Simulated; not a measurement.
Response to strain in ZnSe

Start from ZnSe in the zinc blende structure (space group F-43m, No. 216).

```
ZnSe
1.0
    0.00000     2.86650     2.86650
    2.86650     0.00000     2.86650
    2.86650     2.86650     0.00000
Se Zn
1 1
Direct
  0.75000   0.75000   0.75000
  0.00000   0.00000   0.00000
```

Cartesian axes are those of the cell as printed.

Strains are applied to the cell and any free atomic positions relax; under biaxial strain the out-of-plane vector relaxes too.

Levels (PAW): PBE (420 eV, scalar-relativistic without spin-orbit coupling); r2SCAN (500 eV, no spin-orbit coupling).

The base cell above is that of PBE; each level relaxes its own structures.

| case | shift of the gap caused by the change, PBE | shift of the gap caused by the change, r2SCAN |
|---|---|---|
| biaxial strain −4.63 %, plane normal [001], relaxed out of plane | -0.01 eV | (withheld) |
| biaxial strain −1.58 %, plane normal [001], relaxed out of plane | +0.01 eV | +0.01 eV |
| biaxial strain +0.85 %, plane normal [110], relaxed out of plane | -0.09 eV | -0.10 eV |
| isotropic strain −1.54 % | +0.18 eV | (withheld) |
| isotropic strain −0.49 % | +0.06 eV | +0.06 eV |
| isotropic strain +0.87 % | -0.10 eV | -0.11 eV |
| isotropic strain +3.34 % | -0.37 eV | (withheld) |
| uniaxial strain ε_yy = −1.76 % | +0.03 eV | (withheld) |
| uniaxial strain ε_zz = −4.05 % | +0.06 eV | (withheld) |
| strain tensor (xx, yy, zz, yz, xz, xy) = (−0.68, +1.19, +0.02, −0.26, +0.13, +0.82) % | -0.08 eV | (withheld) |
| strain tensor (xx, yy, zz, yz, xz, xy) = (+0.17, +0.67, +0.95, +0.27, −0.33, +0.32) % | -0.10 eV | -0.11 eV |
| tensor shear ε_yz = +2.84 % | -0.19 eV | -0.22 eV |

Q: What belongs in the blanks?

A: 
- biaxial strain −4.63 %, plane normal [001], relaxed out of plane, shift of the gap caused by the change, r2SCAN: -0.01 eV
- isotropic strain −1.54 %, shift of the gap caused by the change, r2SCAN: +0.20 eV
- isotropic strain +3.34 %, shift of the gap caused by the change, r2SCAN: -0.41 eV
- uniaxial strain ε_yy = −1.76 %, shift of the gap caused by the change, r2SCAN: +0.03 eV
- uniaxial strain ε_zz = −4.05 %, shift of the gap caused by the change, r2SCAN: +0.08 eV
- strain tensor (xx, yy, zz, yz, xz, xy) = (−0.68, +1.19, +0.02, −0.26, +0.13, +0.82) %, shift of the gap caused by the change, r2SCAN: -0.09 eV

The two levels differ by at most about 0.04 eV. Near ties aside, they put the cases in the same order.

A biaxial case was relaxed in a doubled cell and then solved in the primitive one. Whether these cells are dynamically stable was not tested.
